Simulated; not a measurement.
Base system: CsPbBr$_{3}$ in the cubic perovskite structure (space group Pm-3m, No. 221; a = 5.9376 Å).

Levels (PAW): r2SCAN (500 eV, no SOC); HSE06 (420 eV, without spin-orbit coupling).

Its gap is 2.03 eV with r2SCAN and 2.27 eV with HSE06.

Modification: every Pb is replaced by Sn; the structure is relaxed again.

With r2SCAN the gap becomes 0.64 eV.

If the HSE06 correction stayed the same, what would the HSE06 gap be, and what does the HSE06 run give?

A rigid correction of +0.24 eV gives 0.88 eV. The HSE06 run gives 0.90 eV, so the two effects roughly add.

Single points use the geometry relaxed with r2SCAN. HSE06 was sampled on its mesh, a few special points and the semilocal edge points, so its gap is an upper bound. Spin-orbit coupling, missing from the scalar runs, can matter with Pb. Whether these cells are dynamically stable was not tested. Many cubic perovskites are stable only at high temperature; tilts and polar distortions were not tested. This is not the structure that CsPbBr3 has at room temperature and ambient pressure.
